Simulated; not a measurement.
# The (110) surface of tetragonal MoSi2 in its 1x1 cell (cut with top plane Mo + 2 Si, bottom plane Mo + 2 Si), outermost plane spacing 2.27 Å in the ideal cut

Computed with PBE (plane waves to 420 eV, PAW).

Model: 18-atom slab, Mo6Si12, 11.4 Å thick at the start, 10x10x1 mesh, Fermi-Dirac 0.1 eV, dipole correction, all atoms relaxed; start symmetry kept, larger cells not searched; no spin, no spin-orbit, no U.

| Quantity | Value |
|---|---|
| surface energy (mean of both faces) | 2.16 J/m² |
| surface energy before relaxation | 2.24 J/m² |
| work function of the top face | 4.19 eV |
| energy released by relaxation | 0.17 eV |
| cost | around 9 core-minutes (rough) |
